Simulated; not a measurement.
## Several settings converged on CuZn (P4mm, 2 atoms in the cell)

```
CELL_PARAMETERS angstrom
      2.94115     0.00000     0.00000
      0.00000     2.94115     0.00000
      0.00000     0.00000     2.94115
ATOMIC_POSITIONS crystal
  Zn 0.50000 0.50000 0.51700
  Cu 0.00000 0.00000 0.00000
```

Base method: PBE, PAW files (plane waves).

Base settings: basis.ecutwfc = 420 eV; kpoints.mp_grid.grid = 11 11 11; hamiltonian.xc = pbe; hamiltonian.pseudopotentials = {kind: paw} (the program's default PAW files); scf.occupations.method = gaussian; scf.occupations.width = 0.1 eV.

The count of work is k-points × plane waves × bands × iterations; it is no time. 

**The width of Fermi-Dirac smearing**

In this ladder: kpoints.mp_grid.grid = 18 18 18; scf.occupations.method = fermi_dirac.

Narrow widths need finer meshes than wide ones, so the last steps can hold mesh noise.

Only quantities that move along the ladder and can be compared are tabulated; pressure and forces are left out, as mesh noise rules them at narrow widths.

| scf.occupations.width | free energy less the last step's (meV/atom) | energy extrapolated to zero width less the last step's (meV/atom) |
|---|---|---|
| 1 eV | -523.52 | 106.85 |
| 0.5 eV | -104.56 | 8.67 |
| 0.3 eV | -35.55 | 0.51 |
| 0.2 eV | -15.11 | 0.19 |
| 0.1 eV | -2.97 | 0.08 |
| 0.05 eV | 0.00 | 0.00 |

Widest scf.occupations.width that holds the free energy within 5 meV/atom: not settled: the last two steps still differ by 3.0 meV/atom, over half the tolerance, so the ladder does not show it.

Widest scf.occupations.width that holds the energy extrapolated to zero width within 2 meV/atom of the last step, with all finer ones: 0.3 eV; the step before is off by 8.7 meV/atom.

The extrapolation to zero width removes most of the smearing's effect on the energy.

**The width of Methfessel-Paxton smearing**

In this ladder: kpoints.mp_grid.grid = 18 18 18; scf.occupations.method = methfessel_paxton.

Narrow widths need finer meshes than wide ones, so the last steps can hold mesh noise.

Only quantities that move along the ladder and can be compared are tabulated; pressure and forces are left out, as mesh noise rules them at narrow widths.

| scf.occupations.width | free energy less the last step's (meV/atom) |
|---|---|
| 1 eV | 1.13 |
| 0.5 eV | 0.22 |
| 0.3 eV | 0.13 |
| 0.2 eV | 0.08 |
| 0.1 eV | 0.00 |
| 0.05 eV | 0.00 |

Widest scf.occupations.width that holds the free energy within 0.5 meV/atom of the last step, with all finer ones: 0.5 eV; the step before is off by 1.1 meV/atom.

**The mesh under tetrahedron occupations**

In this ladder: scf.occupations.method = tetrahedron; scf.occupations.width = default.

Only quantities that move along the ladder and can be compared are tabulated.

```csv
kpoints.mp_grid.grid,free energy less the last step's (meV/atom),pressure (GPa),count of work / last
5 5 5,-23.45,2.81,0.012
6 6 6,-8.79,2.66,0.027
7 7 7,-2.77,2.81,0.027
9 9 9,0.78,2.84,0.051
11 11 11,-0.83,2.81,0.086
14 14 14,0.29,2.82,0.20
17 17 17,0.14,2.84,0.28
21 21 21,-0.12,2.86,0.49
26 26 26,0.00,2.86,1.0
```

Coarsest kpoints.mp_grid.grid that holds the pressure within 0.1 GPa of the last step, with all finer ones: 7 7 7, at 0.027 of the last step's count of work; the step before is off by 0.20 GPa.

Coarsest kpoints.mp_grid.grid that holds the free energy within 0.5 meV/atom of the last step, with all finer ones: 14 14 14, at 0.20 of the last step's count of work; the step before is off by 0.83 meV/atom.

On the base run: the starting cell has typed, rounded lattice constants, without a prior relaxation at this level. Its lattice was rescaled by up to half a per cent. One atom was moved a little off its site on purpose. Spin polarisation is off. The program's pressure includes its estimate of the finite-basis (Pulay) stress.

Left out of this page: 4 runs of the series outside the window shown, repeating another row's setting, or not comparable.

Keys are those of the program.
